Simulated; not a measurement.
Ge: point defects

Consider a 16-atom supercell of Ge in the diamond structure (space group Fd-3m, No. 227; a = 5.674 Å) at its relaxed geometry.

One neutral defect a cell, atoms relaxed at fixed cell.

Computed with r2SCAN, without spin-orbit coupling.

| variant | pressure | largest displacement of a host atom from its site in the perfect cell |
|---|---|---|
| perfect supercell | 0.0 GPa | – |
| Si on a Ge site | -0.7 GPa | 0.03 Å |
| Ge interstitial (started 2.32 Å from the nearest host atom), symmetric start | 5.3 GPa | 0.60 Å |
| Cd on a Ge site | 1.9 GPa | 0.07 Å |
| Ge vacancy | -1.3 GPa | 0.08 Å |

The cell is small, so the values are those of an ordered compound at a high defect concentration; dilute-limit values will differ. The mesh was chosen for an insulator and is coarse for the gapless case. Defects with a symmetric start kept the site's symmetry and may sit on a saddle; the others started slightly shaken. Starting moments died away, wholly or in part, for Si on a Ge site, Ge interstitial (started 2.32 Å from the nearest host atom) and Ge vacancy; for the interstitial and the vacancy another magnetic solution may exist, while Si has as many valence electrons as Ge and leaves no unpaired spin.
